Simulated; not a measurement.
# Band gap of LiAlO₂ (R-3m, No. 166; start mp-8001; the layered α phase, a known polymorph beside tetragonal γ-LiAlO₂) at several levels of theory

No measured value is used here.

```csv
level (code),value (eV),cell (Å³/atom)
LDA,6.85,7.73
PBE,6.17,8.27
PBEsol,6.38,8.04
PBE-D3(BJ),6.53,7.97
PBE-D4,6.43,8.05
r²SCAN,7.48,7.99
r²SCAN-D4,7.58,7.92
r²SCAN+rVV10,7.51,7.93
HSE06,8.51,7.97
PBE0,9.21,7.99
```

Computed values are for a static lattice.  LDA, PBE, PBEsol, PBE-D3(BJ), PBE-D4, r²SCAN, r²SCAN-D4, r²SCAN+rVV10, HSE06, PBE0: the gap is read on the k mesh or supercell of the run alone and can be too large. LDA, PBE, PBEsol, PBE-D3(BJ), PBE-D4, r²SCAN, r²SCAN-D4, r²SCAN+rVV10, HSE06: the relaxation could not lower the start's symmetry, so the cell can be a saddle point above a distorted one. Values are at the level's own relaxed cell; PBE0 at the r²SCAN cell. K meshes differ between the levels. The program's density-functional and Hartree–Fock values are scalar-relativistic unless marked +SOC, with PAW data made under PBE.

A start named mp-… is a Materials Project structure.

The program is a code for electronic structure.
